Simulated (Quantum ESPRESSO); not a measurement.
# A short convergence ladder for CdI₂ (P-3m1, 3 atoms in the cell)

```xyz
3
Lattice="4.2612 0.0000 0.0000 -2.1306 3.6903 0.0000 0.0000 0.0000 6.8943" Properties=species:S:1:pos:R:3 pbc="T T T"
Cd     0.0000     0.0000     0.0000
I      0.0000     2.4602     1.7167
I      2.1306     1.2301     5.1776
```

Base method: PBE, GBRV 1.5 ultrasoft (PBE) pseudopotentials (plane waves; Quantum ESPRESSO 7.5).

Base settings: ecutwfc = 40 Ry; ecutrho = 200 Ry; occupations = smearing; smearing = fd; degauss = 0.000734986 Ry; potentials = {Cd: cd_pbe_v1.uspp.F.UPF, I: i_pbe_v1.uspp.F.UPF}; K_POINTS = automatic 3 3 2 0 0 0; conv_thr = 1e-10 Ry; mixing_beta = 0.5.

**Zone-centre phonons against the cutoff**

In this ladder: occupations = fixed; smearing = default; degauss = default; nbnd = 21; ph.x.tr2_ph = 1e-14; ph.x.fildyn = dyn.G; ph.x.epsil = true; dynmat.x.fildyn = dyn.G; dynmat.x.asr = crystal. Moved along: ecutrho.

The mesh stays at the base's, so the ladder's end is converged at best in this setting alone.

Frequencies are those of the unrelaxed cell, without the LO-TO term of polar crystals.

Only quantities that move along the ladder and can be compared are tabulated; the gap is left out on so coarse a mesh.

| ecutwfc | highest zone-centre frequency (cm⁻¹) | largest Born charge (mean of the diagonal) (e) | mean ε∞ |
|---|---|---|---|
| 20 Ry | 133.7 | 4.081 | 6.798 |
| 28 Ry | 129.0 | 2.989 | 6.831 |
| 40 Ry | 132.8 | 2.985 | 6.829 |
| 48 Ry | 132.8 | 2.979 | 6.829 |

Coarsest ecutwfc that holds the highest zone-centre frequency within 2 cm⁻¹ of the last step, with all finer ones: 40 Ry; the step before is off by 3.8 cm⁻¹.

Coarsest ecutwfc that holds the mean ε∞ within 0.01 of the last step, with all finer ones: 28 Ry; the step before is off by 0.032.

Coarsest ecutwfc that holds the largest Born charge (mean of the diagonal) within 0.05 e of the last step, with all finer ones: 28 Ry; the step before is off by 1.1 e.

On the base run: the starting cell has typed, rounded lattice constants, without a prior relaxation at this level. Its lattice was rescaled by up to half a per cent.
